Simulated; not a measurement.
Start from GaAgS$_{2}$ in the chalcopyrite structure (space group I-42d, No. 122; a = 5.651 Å, c = 10.499 Å).

Levels (PAW): PBEsol (420 eV, no spin-orbit coupling); PBEsol+SOC (420 eV, noncollinear with spin-orbit coupling).

The geometry is relaxed with PBEsol.

| Quantity | Value |
|---|---|
| PBEsol valence-band top at Γ | 0.00, -0.26, -0.26 eV |
| PBEsol lowest conduction level above the VBM at special points | Γ 0.93 eV; X 2.16 eV; R 2.38 eV; G 2.38 eV |
| PBEsol width of the top valence band | 0.91 eV |

With PBEsol+SOC at the same geometry, the valence-band top at Γ (three highest Kramers pairs, from the VBM) becomes 0.00, -0.25, -0.27 eV (PBEsol: 0.00, -0.26, -0.26 eV); the lowest conduction level above the VBM at special points changes from Γ 0.93 eV; X 2.16 eV; R 2.38 eV; G 2.38 eV to Γ 0.92 eV; X 2.15 eV; R 2.36 eV; G 2.36 eV; the width of the top valence band hardly moves (0.90 eV, against 0.91 eV with PBEsol).

Single points use the geometry relaxed with PBEsol. Differences between runs with and without spin-orbit coupling are approximate. No phonon test of stability was made.
